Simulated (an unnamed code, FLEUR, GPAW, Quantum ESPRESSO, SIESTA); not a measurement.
**TaF3 (Pm-3m, 4 atoms in the cell) computed with different codes at matched settings**

Self-consistent single point, at a second geometry (lattice scaled by 0.98). First geometry:

```
TaF3
1.0
    4.16665     0.00000     0.00000
    0.00000     4.16665     0.00000
    0.00000     0.00000     4.16665
Ta F
1 3
Direct
  0.00000   0.00000   0.00000
  0.00000   0.50000   0.00000
  0.50000   0.00000   0.00000
  0.00000   0.00000   0.50000
```
Moments meant for the start (each program seeds them in its own way; μB, in the order of the atoms Ta F F F): 1.0 0.0 0.0 0.0.

Shared settings, as the unnamed code writes them: kpoints.mp_grid.grid = 9 9 9; scf.occupations.method = gaussian; scf.occupations.width = 0.02 Ry. Potentials and cutoffs stand in the table.

| code | model | ΔF from the first geometry (meV/atom) | pressure (GPa) | size of the net moment (μB/atom) | cutoff |
|---|---|---|---|---|---|
| FLEUR | PBEsol, all-electron FLAPW (FLEUR), scalar-relativistic valence | – | – | 0.00 | Kmax 4.5 1/bohr |
| unnamed code | PBEsol, PAW files made with PBE | -5.3 | 2.04 | 0.47 | 30.9 Ry |
| SIESTA | GGA PBEsol, numerical atomic orbitals DZP, PseudoDojo PBEsol standard norm-conserving potentials (rewritten from UPF to PSML) | -40.9 | -2.75 | 0.00 | grid 350 Ry |
| Quantum ESPRESSO | PBEsol, PseudoDojo standard norm-conserving (PBESOL) pseudopotentials | -27.7 | -1.14 | 0.00 | 85 Ry |
| GPAW | PBEsol, GPAW PAW datasets PBEsol (made by gpaw-setup) | 11.0 | – | 0.00 | 950 eV |

A dash marks a value that a program does not give, or that is left out as unsure.

The programs ended in different magnetic states: the unnamed code's run keeps a moment, the others lost theirs, and which state lies lower was not tested. ΔF also depends on the state at the first geometry, which differs between programs too: there FLEUR has 1.99 μB per cell and SIESTA none. A ΔF can thus include a change of magnetic state, and the spreads in ΔF and pressure do not measure how well the codes agree for one state.

On the unnamed code's run: spin-orbit coupling is off. With one magnetic atom in the cell only a parallel order is possible.

The spread over the programs that give each value: ΔF from the first geometry within 51.9 meV/atom; pressure within 4.79 GPa; size of the net moment within 0.47 μB/atom.

SIESTA uses small atom-centred bases, whose incompleteness enters pressures, forces and empty levels differently from a plane-wave cutoff. FLEUR treats all electrons, but the usual bases taken here (sphere radii, linearisation, local orbitals, empty states) were not tested for convergence, so the values are no reference for the others. The unnamed code's pressure is given at a fixed set of plane waves, as the other plane-wave codes print theirs; with its correction for the finite basis it is 2.35 GPa (the shift of 0.31 GPa shows how far the cutoff is from converged). The pressure of GPAW is left out: its cutoff lies under the one at which its stress was checked.

The starting cell comes from a database of computed structures (which also holds hypothetical and non-ambient phases and stackings), without a prior relaxation at this level. For this run, on top of that: lattice scaled by 0.98.

Keys are those of the unnamed code.
